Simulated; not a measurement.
Take C in the graphite type structure (space group P6_3/mmc, No. 194; a = 2.455 Å, c = 6.670 Å; layered, stacked along the Cartesian z axis) as the base.

Level of theory: plane-wave PAW DFT at the r2SCAN+rVV10 level (unnamed code 500 eV), no spin-orbit coupling, earlier PAW set.

Before the change:

```
Quantity    Value
--------  -------
Pressure  0.0 GPa
Band gap     zero
```

Perturbation: an isotropic linear strain of −0.96 %; the atoms relax in the strained cell.

Q: Estimate the effect on the energy relative to the base, pressure and band gap.

A: The energy grows by 6.7 meV/atom; the pressure (mean of the normal stresses, compression positive) goes from zero to 8.9 GPa; the band gap stays zero.

The mesh was chosen for an insulator and is coarse for the gapless case. No phonon test of stability was made.
